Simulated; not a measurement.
Terminations of the (100) surface of fcc Cu, measured from the surface 'clean 1x1'. Atoms come from or go to: Bi: rhombohedral Bi, Co: hcp Co, ferromagnetic, Cu: fcc Cu, Ge: germanium, Mo: bcc Mo, N: ½ N2(g), Ni: fcc Ni, ferromagnetic, Pd: fcc Pd, Sn: beta tin, Zn: hcp Zn. ΔE is the energy of forming the row's surface from that one (negative: more stable at these reservoirs); the vacuum level's shift is aligned on the shared bottom. No zero-point or thermal terms. These are constructed structures in small cells; real faces may alloy, dewet or reconstruct in larger ones, and not all known structures of the face are among them. Slabs of about 9 Å with all that they carry, Fermi-Dirac smearing of 0.1 eV. Bottom of the slabs: a bare face, its two planes held. Relaxed from the named starts with such symmetry as they have, on meshes of like density; energies extrapolated to zero smearing; no spin-orbit coupling, no U. Spin-polarised runs, if any, are marked in brackets, and their order is one that fits the cell; the others ran without spin. A dash marks a value that is undefined for that row (no clear gap, or no work function of a gapped slab) or was not read reliably on its mesh.

Calculation: PBE (plane waves to 420 eV, PAW).

```tsv
surface	atoms added per 1x1	ΔE per 1x1 (eV)	shift of the vacuum level (eV)	work function (eV)
c(2x2) surface alloy, Ge on one Cu site of the top plane	-0.5 Cu, +0.5 Ge	(withheld)	0.05	4.59
one row in 4 of the top plane missing	-0.25 Cu	0.08	-0.10	4.43
a layer of Co in place of the second plane [spin, 1.7 μB a cell]	+1 Co, -1 Cu	(withheld)	-0.07	4.47
a pseudomorphic layer of Mo in the host's stacking	+1 Mo	(withheld)	0.71	5.18
p(2x2) layer of Bi, one a cell, on the site that continues the host's stacking	+0.25 Bi	-0.14	-0.33	4.18
a pseudomorphic layer of Pd in the host's stacking	+1 Pd	-0.07	0.58	5.11
c(2x2) layer of N, one a cell, on the site that continues the host's stacking	+0.5 N	0.17	0.12	4.67
a layer of Ni in place of the second plane [spin start, no net moment]	-1 Cu, +1 Ni	0.07	0.06	4.61
a layer of Sn in place of the second plane	-1 Cu, +1 Sn	1.65	0.39	4.88
a layer of Zn in place of the third plane	-1 Cu, +1 Zn	-0.14	-0.07	4.43
a layer of Ge in place of the third plane	-1 Cu, +1 Ge	0.58	0.14	4.59
a layer of Mo in place of the third plane	-1 Cu, +1 Mo	0.43	-0.38	4.26
```

**Question.** What belongs in the gaps?

**Answer.** 
- c(2x2) surface alloy, Ge on one Cu site of the top plane, ΔE per 1x1 (eV): -0.25
- a layer of Co in place of the second plane [spin, 1.7 μB a cell], ΔE per 1x1 (eV): 0.41
- a pseudomorphic layer of Mo in the host's stacking, ΔE per 1x1 (eV): 0.88
